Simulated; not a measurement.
Consider the following.

```xyz
5
Lattice="4.0192 0.0000 0.0000 0.0000 4.0192 0.0000 0.0000 0.0000 4.0192" Properties=species:S:1:pos:R:3 pbc="T T T"
Ba     0.0000     0.0000     0.0000
Ti     2.0096     2.0096     2.0096
O      0.0000     2.0096     2.0096
O      2.0096     2.0096     0.0000
O      2.0096     0.0000     2.0096
```

No spin polarisation.

Hole doping at 7.0×10^21 cm⁻³ (0.454 per cell), with a uniform compensating background at fixed cell and a 300 K Fermi–Dirac width.

Method: PBE, no spin-orbit coupling. Settings: 12×12×12 k-points, 0.0259 eV Fermi–Dirac smearing.

Predict the gap character, Fermi level from band edge and gap between the host's bands.

The gap character is indirect, R → Γ and the Fermi level relative to the doped band's edge (positive inside the band; to 0.05 eV) comes out as +0.20 eV. The gap between the host's bands is 1.97 eV.

Charged cell with a jellium background: band edges are those of the host's band count, and energies are not comparable with the neutral cell. Relaxations can't break the symmetry they start with, and stability was not tested. No spin polarisation for BaTiO3.
